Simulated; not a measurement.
**(ZnSe)9/(HgS)7 zinc blende (001) superlattice on Ge (HgS held in this type, which need not be the stable form)**

A (001) superlattice of 9 double layers of ZnSe and 7 of HgS (both in the zinc blende type), in-plane lattice that of Ge; the cell holds Zn9Se9Hg7S7; its two interfaces are unlike, and offsets are their mean (HgS held in this type, which need not be the stable form).

All values below come from PBE (plane waves to 420 eV, PAW). Spin–orbit coupling is left out; with elements this heavy it can move edges by tenths of an eV. Its k-point mesh 8×8×1, Fermi–Dirac width 0.01 eV.

| Property | Value |
|---|---|
| period | 47.71 Å |
| in-plane lattice vector | 4.078 Å |
| strain of bulk ZnSe held on this lattice, in plane and along the normal | +0.59 %, then -0.68 % |
| strain of bulk HgS held on this lattice, in plane and along the normal | -3.76 %, then +5.35 % |
| PBE gap of the superlattice over the mesh and listed points off it | under 0.05 eV, a closing that PBE's small gaps can cause |
| slope of the mean potential energy in ZnSe | -0.5 MV/cm × e |
| slope of the mean potential energy in HgS | +0.3 MV/cm × e |

```yaml
crystal:
  lattice:
    - [4.07765, 0.00000, 0.00000]
    - [0.00000, 4.07765, 0.00000]
    - [0.00000, 0.00000, 47.70911]
  atoms:
    - { symbol: Zn, position: [0.00000, 0.00000, 0.00077] }
    - { symbol: Se, position: [0.50000, 0.00000, 0.03062] }
    - { symbol: Zn, position: [0.50000, 0.50000, 0.06041] }
    - { symbol: Se, position: [0.00000, 0.50000, 0.09031] }
    - { symbol: Zn, position: [0.00000, 0.00000, 0.12016] }
    - { symbol: Se, position: [0.50000, 0.00000, 0.15005] }
    - { symbol: Zn, position: [0.50000, 0.50000, 0.17991] }
    - { symbol: Se, position: [0.00000, 0.50000, 0.20980] }
    - { symbol: Zn, position: [0.00000, 0.00000, 0.23965] }
    - { symbol: Se, position: [0.50000, 0.00000, 0.26953] }
    - { symbol: Zn, position: [0.50000, 0.50000, 0.29937] }
    - { symbol: Se, position: [0.00000, 0.50000, 0.32924] }
    - { symbol: Zn, position: [0.00000, 0.00000, 0.35907] }
    - { symbol: Se, position: [0.50000, 0.00000, 0.38891] }
    - { symbol: Zn, position: [0.50000, 0.50000, 0.41874] }
    - { symbol: Se, position: [0.00000, 0.50000, 0.44859] }
    - { symbol: Zn, position: [0.00000, 0.00000, 0.47847] }
    - { symbol: Se, position: [0.50000, 0.00000, 0.50793] }
    - { symbol: Hg, position: [0.50000, 0.50000, 0.54437] }
    - { symbol: S, position: [0.00000, 0.50000, 0.57739] }
    - { symbol: Hg, position: [0.00000, 0.00000, 0.61055] }
    - { symbol: S, position: [0.50000, 0.00000, 0.64355] }
    - { symbol: Hg, position: [0.50000, 0.50000, 0.67667] }
    - { symbol: S, position: [0.00000, 0.50000, 0.70968] }
    - { symbol: Hg, position: [0.00000, 0.00000, 0.74278] }
    - { symbol: S, position: [0.50000, 0.00000, 0.77581] }
    - { symbol: Hg, position: [0.50000, 0.50000, 0.80891] }
    - { symbol: S, position: [0.00000, 0.50000, 0.84195] }
    - { symbol: Hg, position: [0.00000, 0.00000, 0.87503] }
    - { symbol: S, position: [0.50000, 0.00000, 0.90810] }
    - { symbol: Hg, position: [0.50000, 0.50000, 0.94116] }
    - { symbol: S, position: [0.00000, 0.50000, 0.97453] }
```
